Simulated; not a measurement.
Take Cd in the hcp (Mg type) structure (space group P6_3/mmc, No. 194; a = 3.029 Å, c = 5.759 Å; relaxed with 0.1 eV smearing) as the base. Axes: x lies along a and z along c of the hexagonal cell.

All numbers come from PBE, PAW, 420 eV (spin-orbit coupling left out).

For the base:

Pressure: 0.0 GPa
Shortest interatomic distance: 302.9 pm

The change: the cell is stretched by 0.50 % along x with no lateral relaxation, atoms relaxed at fixed cell.

Task: What happens to the pressure?

Result: The pressure (mean of the normal stresses, compression positive) goes from zero to -0.2 GPa.

Task: Estimate the effect on the shortest interatomic distance.

Result: The shortest interatomic distance rises by 0.4 pm (302.9 pm → 303.3 pm).

Task: What happens to the energy relative to the base?

Result: The energy stays essentially unchanged.

The cells carry an imposed strain or load. Stability against distortions was not tested.
